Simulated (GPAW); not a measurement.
```xyz
6
Lattice="0.0000 4.1459 4.2923 2.4060 0.0000 4.2923 2.4060 4.1459 0.0000" Properties=species:S:1:pos:R:3 pbc="T T T"
Ti     2.4060     4.1459     4.2923
Ti     3.6090     6.2189     6.4385
Si     2.4060     6.9438     4.2923
Si     2.4060     1.3480     4.2923
Si     1.2030     3.4210     2.1462
Si     1.2030     0.7250     2.1462
```

Method: PBE, GPAW PAW datasets PBE (gpaw-data 1.0.1) (plane waves; GPAW).

The set-up and first iterations of a GPAW log for TiSi₂ (Fddd, 6 atoms in the cell):

```
Input parameters:
  convergence: {density: 1e-05,
                energy: 1e-05}
  kpts: {gamma: True,
         size: (4, 4, 4)}
  maxiter: 120
  mode: {ecut: 800,
         name: pw}
  nbands: -10
  occupations: {name: methfessel-paxton,
                order: 0,
                width: 0.272}
  symmetry: {symmorphic: False,
             tolerance: 0.0005}
  xc: PBE

species:
  Ti:
    name: Titanium
    Z: 22.0
    valence: 12
    core: 10
    charge: 0.0
    file: Ti.PBE.gz

    # Using partial waves for Ti as LCAO basis

  Si:
    name: Silicon
    Z: 14.0
    valence: 4
    core: 10
    charge: 0.0
    file: Si.PBE.gz

    # Using partial waves for Si as LCAO basis

Reference energy: -77993.405564  # eV

Spin-paired calculation

site-packages/gpaw/utilities/gpts.py:44: UserWarning: Initial realspace grid (40,36,32) inconsistent with symmetries.
site-packages/gpaw/utilities/gpts.py:71: UserWarning: Using symmetrized grid: (40,40,40).

   [... lines left out ...]
  Linear mixing parameter: 0.05
  old densities: 5
  Damping of long wavelength oscillations: 50

Hamiltonian:
  XC and Coulomb potentials evaluated on a 80*80*80 grid
  External potential:
    NoExternalPotential

XC parameters: PBE with 2 nearest neighbor stencil

Number of atoms: 6
Number of atomic orbitals: 42
Number of bands in calculation: 30
Number of valence electrons: 40
Bands to converge: occupied

Density initialized from atomic densities
  30 bands from LCAO basis set

Atomic positions and initial magnetic moments

Positions:
   0 Ti     2.405998    4.145926    4.292314    ( 0.0000,  0.0000,  0.0000)
   1 Ti     3.608997    6.218889    6.438471    ( 0.0000,  0.0000,  0.0000)
   2 Si     2.405998    6.943846    4.292314    ( 0.0000,  0.0000,  0.0000)
   3 Si     2.405998    1.348006    4.292314    ( 0.0000,  0.0000,  0.0000)
   4 Si     1.202999    3.420969    2.146157    ( 0.0000,  0.0000,  0.0000)
   5 Si     1.202999    0.724957    2.146157    ( 0.0000,  0.0000,  0.0000)

Unit cell:
           periodic     x           y           z      points  spacing
  1. axis:    yes    0.000000    4.145926    4.292314    40     0.0936
  2. axis:    yes    2.405998    0.000000    4.292314    40     0.0936
  3. axis:    yes    2.405998    4.145926    0.000000    40     0.0936

  Lengths:   5.967635   4.920649   4.793488
  Angles:   75.793126  53.066906  51.139968

Effective grid spacing dv^(1/3) = 0.1102
     iter     time        total  log10-change:
                         energy   eigst   dens
iter:   1 --:--:--   -38.486280
iter:   2 --:--:--   -38.590239   -0.63  -1.22
iter:   3 --:--:--   -38.382824   -1.36  -1.23
iter:   4 --:--:--   -38.594825   -1.33  -1.59
iter:   5 --:--:--   -38.411348   -1.17  -1.81
```

**Question.** Will this run converge, and how will it end?

**Answer.** The run converged in 27 iterations. Convergence of the loop says nothing yet on basis, mesh or lower states. Warnings to mind: site-packages/gpaw/utilities/gpts.py:44: UserWarning: Initial realspace grid (40,36,32) inconsistent with symmetries.; site-packages/gpaw/utilities/gpts.py:71: UserWarning: Using symmetrized grid: (40,40,40). It ends on: free energy E − TS (from the program's reference atoms) -38.4095 eV; Fermi level (on the code's own zero) 9.61 eV; pressure -0.44 GPa; largest force (vector length) 0.076 eV/Å. The log goes on:

```
   [... 2 lines left out ...]
iter:   8 --:--:--   -38.374756   -2.02  -2.19
iter:   9 --:--:--   -38.376351   -3.08  -2.55
iter:  10 --:--:--   -38.375679   -3.00  -2.85
iter:  11 --:--:--   -38.375686   -3.98  -3.35
iter:  12 --:--:--   -38.375766c  -4.41  -3.40
iter:  13 --:--:--   -38.375711c  -5.42  -3.32
iter:  14 --:--:--   -38.375695c  -6.09  -3.39
iter:  15 --:--:--   -38.375804c  -5.04  -3.41
iter:  16 --:--:--   -38.375702c  -4.01  -3.28
   [... 4 lines left out ...]
iter:  21 --:--:--   -38.375634c  -6.24  -4.18
iter:  22 --:--:--   -38.375627c  -6.22  -4.07
iter:  23 --:--:--   -38.375627c  -6.70  -4.62
iter:  24 --:--:--   -38.375627c  -7.39  -4.95
iter:  25 --:--:--   -38.375628c  -6.90  -5.02c
iter:  26 --:--:--   -38.375628c  -7.74c -4.77
iter:  27 --:--:--   -38.375628c  -8.31c -5.25c
Converged after 27 iterations.

Dipole moment: (-3.245283, -5.592150, -5.789602) |e|*Ang

Energy contributions relative to reference atoms: (reference = -77993.405564)

Kinetic:        +35.693595
Potential:      -28.960114
External:        +0.000000
XC:             -45.005567
Entropy (-ST):   -0.067766
Local:           -0.069659
SIC:             +0.000000
--------------------------
Free energy:    -38.409511
Extrapolated:   -38.375628

Showing only first 2 kpts
 Kpt  Band  Eigenvalues  Occupancy
  0    18      7.74122    2.00000
  0    19      8.18388    2.00000
  0    20      8.62797    2.00000
  0    21     11.56771    0.00000

  1    18      9.66824    0.77003
  1    19      9.97982    0.05583
  1    20     10.11735    0.00860
  1    21     10.67216    0.00000

Fermi level: 9.61201

No gap
No difference between direct/indirect transitions
Energy (eV): -38.375628

Forces in eV/Ang:
  0 Ti    0.00000    0.00000    0.00000
  1 Ti    0.00000    0.00000    0.00000
  2 Si    0.00000   -0.07599    0.00000
  3 Si   -0.00000    0.07599    0.00000
  4 Si    0.00000    0.07599   -0.00000
  5 Si    0.00000   -0.07599   -0.00000

Stress tensor:
     0.000471     0.000000     0.000000
     0.000000     0.000067     0.000000
     0.000000     0.000000     0.007696
Stress (GPa, Voigt): [0.0754 0.0108 1.233  0.     0.     0.    ]
```

For comparison: a first run was changed to give this one (kpts: 7 7 7 → 4 4 4), and from it to this one the free energy drops by 9.0 meV/atom, the pressure goes from -0.33 to -0.44 GPa and the largest force goes from 0.002 to 0.076 eV/Å.

The starting cell comes from a database of computed structures (which also holds hypothetical and non-ambient phases and stackings), without a prior relaxation at this level. Its lattice was rescaled by a random factor within 2.5 % of one. Spin polarisation is off.

The run was DFT PBE, plane waves, GPAW PAW datasets PBE (gpaw-data 1.0.1). Main settings of its input:

mode: pw
ecut: 800 eV
xc: PBE
kpts: 4 4 4
mesh shift (steps): 0 0 0
occupations.name: methfessel-paxton
occupations.width: 0.272 eV
occupations.order: 0
nbands: -10
convergence.density: 1e-05 e/electron
convergence.energy: 1e-05 eV/electron
symmetry.symmorphic: false
